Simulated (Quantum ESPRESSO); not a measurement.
Troubleshooting Quantum ESPRESSO: a failed run on Pd (Fm-3m, 1 atom in the cell). The aim is a self-consistent single point with DFT, PBEsol, plane waves, GBRV 1.5 ultrasoft (PBESOL) pseudopotentials.

Input as run:

```fortran
&control
   calculation = 'scf',
   prefix = 'run',
   outdir = './out',
   pseudo_dir = './',
   tprnfor = .true.,
   tstress = .true.,
/
&system
   ibrav = 2,
   A = 3.91730000,
   nat = 1,
   ntyp = 1,
   ecutwfc = 40,
   ecutrho = 320,
   occupations = 'smearing',
   smearing = 'fd',
   degauss = 0.0036749,
   nbnd = 6,
   nspin = 2,
   starting_magnetization(1) = 0.062,
/
&electrons
   conv_thr = 1.0d-9,
   mixing_beta = 0.3,
/
ATOMIC_SPECIES
Pd   106.4200  pd_pbesol_v1.4.uspp.F.UPF
ATOMIC_POSITIONS angstrom
Pd    0.00000000    0.00000000    0.00000000
K_POINTS automatic
19 19 19  0 0 0
```

The program printed (abridged):

```
 %%%%%%%%%%%%%%%%%%%%%%%%%%%%%%%%%%%%%%%%%%%%%%%%%%%%%%%%%%%%%%%%%%%%%%%%%%%%%%
     Error in routine setup (1):
     too few bands
 %%%%%%%%%%%%%%%%%%%%%%%%%%%%%%%%%%%%%%%%%%%%%%%%%%%%%%%%%%%%%%%%%%%%%%%%%%%%%%

     stopping ...
```

Q: From the messages shown, name the fault and mend the input.

A: The fault is too few bands; here the program stops on it instead of giving results. To fix it, raise the band count or leave it to the default. The program stopped before any SCF iteration.

The sound input it was made from differs as follows (other fixes are possible):
```diff
-   nbnd = 6,
```

With that input, the run converged in 13 iterations: free energy E − TS -2702.6293 eV; Fermi level (on the code's own zero) 18.12 eV; pressure -5.04 GPa; size of the cell's spin moment 0.19 μB; site moments (μB, in the program's spheres or projections) Pd 0.20 (DFT, PBEsol, plane waves, GBRV 1.5 ultrasoft (PBESOL) pseudopotentials).

On the sound input: the starting cell comes from a database of computed structures (which also holds hypothetical and non-ambient phases and stackings), without a prior relaxation at this level. The run ended as a weak itinerant ferromagnet, whereas real palladium is paramagnetic; semilocal functionals tend to overstate its magnetism. With a pressure of about -5 GPa the cell is away from its equilibrium volume at this level.
